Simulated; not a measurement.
**Pressure series in Na3Sb**

Take Na₃Sb (space group P6_3/mmc, No. 194; a = 5.3122 Å, c = 9.4529 Å) as the base.

Cell and atoms are relaxed at each pressure.

Method: PBEsol (PAW, no spin-orbit coupling).

```json
[
 {"P (GPa)": "-1.00", "V (Å³/atom)": "30.524"},
 {"P (GPa)": "0.30", "V (Å³/atom)": "28.465"},
 {"P (GPa)": "0.71", "V (Å³/atom)": "27.960"},
 {"P (GPa)": "1.51", "V (Å³/atom)": "27.064"},
 {"P (GPa)": "3.00", "V (Å³/atom)": "25.723"},
 {"P (GPa)": "5.01", "V (Å³/atom)": "24.321"},
 {"P (GPa)": "7.50", "V (Å³/atom)": "22.978"},
 {"P (GPa)": "10.00", "V (Å³/atom)": "21.917"}
]
```

A third-order Birch–Murnaghan fit to these points gives V₀ = 28.88 Å³/atom, B₀ = 20 GPa and B₀′ = 4.2. At pressure 10 GPa the volume is 75.9 % of V₀.

Between the base and pressure 1.5 GPa the gap moves from 0.43 eV to 0.59 eV, a mean slope of 110 meV/GPa.

Spin-orbit coupling, missing from the scalar runs, can matter with Sb. Load acts through the strain it causes; cell and atoms are relaxed under it. Whether these cells are dynamically stable was not tested. No other phases were tried under pressure.
